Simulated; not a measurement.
Functionals compared on the (100) surface of LaB6 in its 1x1 cell (cut with top plane B, bottom plane 4 B), outermost plane spacing 0.83 Å in the ideal cut, in the program (plane waves, PAW). The structure was relaxed with PBE; the other rows are single points on it, each with its references at the same level. Cutoff 420 eV (500 eV for r2SCAN). The surface energy is the mean of two unlike faces.

Set-up: 21 atoms, B18La3, 11.2 Å thick at the start; mesh 9x9x1; 0.1 eV smearing; dipole correction on; all atoms relaxed; symmetry of the start imposed; no spin, no spin-orbit, no U. These notes are the PBE run's.

```csv
functional,surface energy (J/m²),work function of the top face (eV),rough cost of the single point
PBE,3.39,5.59,–
LDA,3.83,5.79,around 40 core-seconds (rough)
PBEsol,3.67,5.63,very roughly 50 core-seconds
RPBE,3.18,5.49,very roughly 40 core-seconds
r2SCAN,3.58,5.73,roughly 80 core-seconds
```

The program is a quantum-chemistry and plane-wave code.
